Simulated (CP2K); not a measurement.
Worked example: self-consistent single point of SiSe2 (Ibam, 6 atoms in the cell) in CP2K.

Level of theory: PBE, GPW, DZVP-MOLOPT-SR-GTH basis, GTH-PBE potentials (GTH_POTENTIALS) run with CP2K.

```yaml
crystal:
  lattice:
    - [6.52080, 0.00000, 0.00000]
    - [-3.85018, 5.26279, 0.00000]
    - [0.39582, -3.50986, 5.48133]
  atoms:
    - { symbol: Si, position: [0.75000, 0.75000, 0.00000] }
    - { symbol: Si, position: [0.25000, 0.25000, 0.00000] }
    - { symbol: Se, position: [0.37364, 0.68927, 0.06291] }
    - { symbol: Se, position: [0.62636, 0.31073, 0.93709] }
    - { symbol: Se, position: [0.12636, 0.18927, 0.31563] }
    - { symbol: Se, position: [0.87364, 0.81073, 0.68437] }
```

Reference input (self-consistent single point, DFT PBE, GPW, DZVP-MOLOPT-SR-GTH basis, GTH-PBE potentials (GTH_POTENTIALS)): CUTOFF = 400 Ry; REL_CUTOFF = 50 Ry; KPOINTS/SCHEME = MONKHORST-PACK 3 3 3; XC_FUNCTIONAL = PBE; Si/BASIS_SET = DZVP-MOLOPT-SR-GTH-q4; Si/POTENTIAL = GTH-PBE-q4; Se/BASIS_SET = DZVP-MOLOPT-SR-GTH-q6; Se/POTENTIAL = GTH-PBE-q6; METHOD = GPW; EPS_DEFAULT = 1e-10; NGRIDS = 5; SCF_GUESS = ATOMIC. This run's input differs from it in these lines:

```diff
@@ -36,3 +36,3 @@
     &KPOINTS
-      SCHEME MONKHORST-PACK 3 3 3
+      SCHEME MONKHORST-PACK 5 5 5
     &END KPOINTS
```

Output, abridged:

```
 SCF WAVEFUNCTION OPTIMIZATION

  Step     Update method      Time    Convergence         Total energy    Change
     1 NoMix/Diag. 0.20E+00      -     1.08010613       -45.9101142431 -4.59E+01
     2 Broy./Diag. 0.20E+00      -     0.02906124       -45.4631620142  4.47E-01
     3 Broy./Diag. 0.20E+00      -     0.10332023       -45.5262727908 -6.31E-02
     4 Broy./Diag. 0.20E+00      -     0.00691951       -45.7209772495 -1.95E-01
     5 Broy./Diag. 0.20E+00      -     0.00515534       -45.6754734237  4.55E-02
     6 Broy./Diag. 0.20E+00      -     0.00082279       -45.6809844989 -5.51E-03
   [... 7 lines left out ...]
    14 Broy./Diag. 0.20E+00      -     0.00000240       -45.6810929150 -2.20E-05
    15 Broy./Diag. 0.20E+00      -     0.00000024       -45.6810949453 -2.03E-06
    16 Broy./Diag. 0.20E+00      -     0.00000019       -45.6810990247 -4.08E-06
    17 Broy./Diag. 0.20E+00      -     0.00000003       -45.6810992813 -2.57E-07
  *** SCF run converged in    17 steps ***

  Overlap energy of the core charge distribution:               0.00000000619101
  Self energy of the core charge distribution:               -100.16627900420059
  Core Hamiltonian energy:                                     22.28579739928948
  Hartree energy:                                              42.92505587711395
  Exchange-correlation energy:                                -10.72567355966703

  Total energy:                                               -45.68109928127318

 ENERGY| Total FORCE_EVAL ( QS ) energy [hartree]            -45.681097105997992

 FORCES| Atomic forces [hartree/bohr]
 FORCES|   Atom     x               y               z               |f|
 FORCES|      1 -5.61927867E-09  3.80024428E-08  7.38913688E-10   3.84227529E-08
   [... lines left out ...]

 STRESS| Analytical stress tensor [bar]
 STRESS|                        x                   y                   z
 STRESS|      x        1.52062777856E+04   2.13297535593E+03   3.77370486658E+02
 STRESS|      y        2.13297535593E+03   1.83280607294E+04  -1.91346356761E+02
 STRESS|      z        3.77370486658E+02  -1.91346356761E+02   1.38238140562E+04
 STRESS| 1/3 Trace                                             1.57860508571E+04
```

The run converged in 17 iterations. Against the reference run the free energy hardly moves (within 1 meV/atom), the pressure hardly changes (1.56 to 1.58 GPa), the largest force moves little (0.306 to 0.311 eV/Å) and the gap on the mesh goes from 2.156 to 1.927 eV.

The starting cell comes from a database of computed structures (which also holds hypothetical and non-ambient phases and stackings), without a prior relaxation at this level. Its lattice was rescaled by a random factor within 2.5 % of one. Values carry the incompleteness of an atom-centred basis.

Cost on one core of a shared machine: roughly 40 s.
